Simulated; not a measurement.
**Effect of Se → O on SnSe**

Consider SnSe in the GeS type structure (space group Pnma, No. 62; a = 11.230 Å, b = 4.112 Å, c = 4.237 Å).

One thing is altered: full substitution Se → O; the structure is relaxed again.

All numbers come from DFT with PBEsol-D3(BJ), PAW potentials and a 420 eV plane-wave cutoff, scalar-relativistic without spin-orbit coupling. k-mesh 3×10×9 (Γ-centred); smearing 0.05 eV (Fermi–Dirac), for the changed cell.

| quantity | base | changed | shift |
|---|---|---|---|
| volume per atom | 24.46 Å³ | 16.79 Å³ | -7.67 Å³ |
| density | 6.71 g/cm³ | 6.66 g/cm³ | -0.05 g/cm³ |
| shortest interatomic distance | 2.731 Å | 2.131 Å | -0.600 Å |
| band gap | 0.21 eV | 1.07 eV | +0.86 eV |
| gap character | indirect, Γ–Z (83 % along) → Γ–Z (17 % along) | indirect, Γ → Y–Γ (25 % along) | – |
| width of the top valence band | 1.88 eV | 1.40 eV | -0.48 eV |
| electron mass | 0.052 mₑ along a, 0.74 mₑ along b, 1.3 mₑ along c (off the special points) | 0.43 mₑ along a, 0.15 mₑ along b, 0.60 mₑ along c (off the special points) | – |
| valence-band top at Γ (three highest levels, from the VBM) | – | 0.00, -1.82, -2.24 eV | – |

Final structure:

```
CELL_PARAMETERS angstrom
     11.33268     0.00000     0.00000
      0.00000     3.32181     0.00000
      0.00000     0.00000     3.56755
ATOMIC_POSITIONS crystal
  Sn 0.13003 0.25000 0.28073
  Sn 0.36997 0.75000 0.78073
  Sn 0.86997 0.75000 0.71927
  Sn 0.63003 0.25000 0.21927
  O  0.81154 0.25000 0.37541
  O  0.68846 0.75000 0.87541
  O  0.18846 0.75000 0.62459
  O  0.31154 0.25000 0.12459
```

Cost of the whole job for the changed cell (relaxation, final SCF and bands): roughly 10 core-minutes.

Effective masses come from finite differences of ±0.01 Å⁻¹. No phonon test of stability was made. As relaxed here, SnO is a hypothetical phase, not in the database extracts checked. SnO changed shape or symmetry markedly on relaxing and may have left the parent's structure type. The program warned that a D3 coordination switch lies within reach, so dispersion energies are less smooth here. The zero or small gap of SnSe can change with the level of theory.
